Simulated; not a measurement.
# PBE-D3(BJ) against r2SCAN+rVV10: PbI2, strain tensor (xx, yy, zz, yz, xz, xy) = (−0.22, +2.06, −0.76, −0.78, +1.60, −1.66) %

Take PbI₂ in the CdI2 type structure (space group P-3m1, No. 164; a = 4.559 Å, c = 6.973 Å) as the base. Axes: x lies along a and z along c of the hexagonal cell.

(Cell as relaxed with PBE-D3(BJ).)

Levels (PAW, earlier PAW set): PBE-D3(BJ) (420 eV, scalar-relativistic without spin-orbit coupling); r2SCAN+rVV10 (500 eV, no spin-orbit coupling).

Each level relaxes its own structure.

```json
[
 {"base": "volume per atom", "PBE-D3(BJ)": "41.84 Å³", "r2SCAN+rVV10": "42.36 Å³"},
 {"base": "lattice parameter a", "PBE-D3(BJ)": "4.559 Å", "r2SCAN+rVV10": "4.560 Å"},
 {"base": "band gap", "PBE-D3(BJ)": "2.19 eV", "r2SCAN+rVV10": "2.59 eV"}
]
```

One thing is altered: the symmetric strain tensor [-0.0022 -0.0165 0.0159; -0.0165 0.0206 -0.0077; 0.0159 -0.0077 -0.0076]; the atoms relax in the strained cell.

```tsv
quantity	PBE-D3(BJ)	r2SCAN+rVV10
band gap	2.14 eV	2.53 eV
stress (xx, yy, zz, yz, xz, xy; compression positive)	(-0.02, -0.35, 0.10, -0.04, -0.32, 0.40) GPa	(-0.04, -0.40, 0.08, -0.03, -0.30, 0.40) GPa
largest internal atomic displacement	0.083 Å	0.083 Å
```

PBE-D3(BJ)'s band gap lies 0.39 eV below r2SCAN+rVV10's; the two agree on the largest internal atomic displacement. Neither level is exact; r2SCAN+rVV10 is the comparison here, not a measurement.

Spin-orbit coupling, missing from the scalar runs, can matter with I and Pb. Stability against distortions was not tested.
